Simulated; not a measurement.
MoS2 under a change: Mo → Ag

Consider MoS2 in the 3R-MoS2 type structure (space group R3m, No. 160; a = 3.153 Å, c = 17.994 Å (hexagonal axes); layered, stacked along the Cartesian z axis).

Perturbation: full substitution Mo → Ag; the structure is relaxed again.

Method: PBE-D3(BJ), PAW, 420 eV (no spin-orbit coupling), earlier PAW set. k-mesh 16×16×16 (Γ-centred); smearing 0.05 eV (Fermi–Dirac), for the changed cell.

```yaml
volume_per_atom: 17.48 Å³ (base 17.22 Å³)
density: 5.45 g/cm³ (base 5.15 g/cm³)
lattice_parameter_a: 3.474 Å (base 3.153 Å)
c/a ratio: 4.334 (base 5.706)
space_group: R3m (No. 160) (base R3m (No. 160))
shortest_interatomic_distance: 2.545 Å (base 2.399 Å)
band_gap: zero (base 0.77 eV)
```

Final structure:

```yaml
crystal:
  lattice:
    - [1.73685, 1.00277, 5.01824]
    - [-1.73685, 1.00277, 5.01824]
    - [0.00000, -2.00554, 5.01824]
  atoms:
    - { symbol: Ag, position: [0.00231, 0.00231, 0.00231] }
    - { symbol: S, position: [0.77309, 0.77309, 0.77309] }
    - { symbol: S, position: [0.55790, 0.55790, 0.55790] }
```

Stability against distortions was not tested. As relaxed here, AgS2 is a hypothetical phase, not in the database extracts checked. All final runs are without spin polarisation. An odd electron count without spin: AgS2. AgS2 changed shape or symmetry markedly on relaxing and may have left the parent's structure type.
